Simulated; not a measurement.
Results of PBEsol (PAW) for TiO2 (P2₁/c, No. 14, 12 atoms in the cell; start mp-430; high-pressure phase).

Settings: plane-wave cutoff 500 eV, 8×8×8 k mesh, gaussian smearing 0.02 eV, no spin polarisation, scalar-relativistic PAW data made under PBE.

Cell (relaxed at this level):

```cif
data_O8Ti4
_chemical_formula_sum 'Ti4 O8'
_space_group_name_H-M_alt 'P21/c'
_space_group_IT_number 14
_space_group_name_Hall '-P 2ybc'
_cell_length_a 4.78027
_cell_length_b 4.86152
_cell_length_c 5.00204
_cell_angle_alpha 90.000
_cell_angle_beta 100.051
_cell_angle_gamma 90.000
loop_
_atom_site_label
_atom_site_type_symbol
_atom_site_symmetry_multiplicity
_atom_site_Wyckoff_symbol
_atom_site_fract_x
_atom_site_fract_y
_atom_site_fract_z
_atom_site_occupancy
Ti1 Ti 4 e 0.27863 0.05494 0.21358 1
O1 O 4 e 0.55627 0.25861 0.03049 1
O2 O 4 e 0.06526 0.32798 0.34649 1
```

Q: Predict the band gap.

A: 
- band gap: 2.25 eV (on the SCF k mesh)

Note: the relaxation could not lower the start's symmetry, so the cell can be a saddle point above a distorted one.

Static lattice: no zero-point or thermal effects.

Computing time: roughly 6 core-minutes.

A start named mp-… is a Materials Project structure, which need not be a measured phase.
